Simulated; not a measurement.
Several settings converged on the (110) slab of LiHg (cut from a parent of space group no. 221; 8 atoms in the cell)

```
CELL_PARAMETERS angstrom
      3.28482     0.00000     0.00000
      0.00000     4.64544     0.00000
      0.00000     0.00000    20.96809
ATOMIC_POSITIONS crystal
  Li 0.50000 0.50000 0.33384
  Hg 0.00000 0.00000 0.33384
  Li 0.50000 0.00000 0.44461
  Hg 0.00000 0.50000 0.44461
  Li 0.50000 0.50000 0.55539
  Hg 0.00000 0.00000 0.55539
  Li 0.50000 0.00000 0.66616
  Hg 0.00000 0.50000 0.66616
```

Base method: LDA (PW92), default PAW files made with PBE (plane waves).

Base settings: basis.ecutwfc = 30.9 Ry; kpoints.mp_grid.grid = 9 7 1; hamiltonian.xc = lda; hamiltonian.pseudopotentials = {kind: paw} (the program's default PAW files); scf.occupations.method = gaussian; scf.occupations.width = 0.0073 Ry.

The count of work is k-points × plane waves × bands × iterations; it is no time. Core times come from one kind of shared machine, to one figure; runs under 30 s give none.

**The vacuum**

The mesh stays at the base's, so the ladder's end is converged at best in this setting alone.

Only quantities that move along the ladder and can be compared are tabulated.

```tsv
vacuum between outermost atoms (Å)	free energy less the last step's (meV/atom)	largest difference of a force vector from the last step's (eV/Å)	count of work / last
3.0	-115.27	0.570	0.31
4.0	-33.52	0.215	0.34
5.0	-5.43	0.058	0.37
6.0	0.40	0.017	0.40
7.0	0.58	0.007	0.38
8.0	0.24	0.002	0.40
10.0	0.02	0.000	0.46
12.0	0.00	0.000	0.51
14.0	0.00	0.000	0.57
17.0	0.00	0.000	0.74
20.0	0.00	0.000	0.73
25.0	0.00	0.000	0.86
30.0	0.00	0.000	1.0
```

Smallest vacuum between outermost atoms (Å) that holds the forces within 0.005 eV/Å of the last step, with all finer ones: 8.0, at 0.40 of the last step's count of work; the step before is off by 0.007 eV/Å.

Smallest vacuum between outermost atoms (Å) that holds the free energy within 5 meV/atom of the last step, with all finer ones: 6.0, at 0.40 of the last step's count of work; the step before is off by 5.4 meV/atom.

**The plane-wave cutoff**

The mesh stays at the base's, so the ladder's end is converged at best in this setting alone.

Only quantities that move along the ladder and can be compared are tabulated.

```csv
basis.ecutwfc,free energy less the last step's (meV/atom),largest difference of a force vector from the last step's (eV/Å),count of work / last
15.4 Ry,3762.61,0.046,0.14
18.4 Ry,733.18,0.010,0.19
21.7 Ry,89.56,0.018,0.21
26.1 Ry,2.77,0.002,0.27
30.9 Ry,0.98,0.000,0.36
37.1 Ry,0.30,0.000,0.47
46.3 Ry,0.09,0.000,0.66
61.7 Ry,0.00,0.000,1.0
```

Coarsest basis.ecutwfc that holds the forces within 0.005 eV/Å of the last step, with all finer ones: 26.1 Ry, at 0.27 of the last step's count of work; the step before is off by 0.018 eV/Å.

Coarsest basis.ecutwfc that holds the free energy within 2 meV/atom of the last step, with all finer ones: 30.9 Ry, at 0.36 of the last step's count of work; the step before is off by 2.8 meV/atom.

**The depth of the slab**

On a (110) slab of LiHg (cut from a parent of space group no. 221; 2 atoms in the cell), and deeper slabs.

Surface energy = (E_slab − N e_bulk)/2A, with e_bulk from the bulk crystal on its finest mesh (286 k-points); errors per atom of slab and bulk, whose meshes differ, grow with N. The bulk cell stands at -3.2 GPa at this level, so the slab is strained in the plane.

The mesh stays at the base's, so the ladder's end is converged at best in this setting alone.

Only quantities that move along the ladder and can be compared are tabulated.

| atoms | unrelaxed surface energy (J/m²) | count of work / last | core time / last (rough) |
|---|---|---|---|
| 2 | 0.728 | 0.039 | – |
| 4 | 0.767 | 0.070 | – |
| 6 | 0.744 | 0.12 | – |
| 8 | 0.754 | 0.18 | – |
| 10 | 0.760 | 0.28 | – |
| 12 | 0.762 | 0.32 | 0.2 |
| 14 | 0.757 | 0.41 | 0.3 |
| 16 | 0.772 | 0.59 | 0.4 |
| 20 | 0.778 | 0.84 | 0.7 |
| 24 | 0.780 | 1.0 | 1 |

Smallest size that holds the unrelaxed surface energy within 0.01 J/m² of the last step, with all finer ones: 16, at about 0.4 of the last step's time; the step before is off by 0.023 J/m².

On the base run: the starting cell comes from a database of computed structures (which also holds hypothetical and non-ambient phases and stackings), without a prior relaxation at this level. The slab is cut from that crystal, and its faces are unrelaxed. Its lattice was rescaled by up to half a per cent.

Left out of this page: 1 run of the series outside the window shown, repeating another row's setting, or not comparable.

Keys are those of the program.
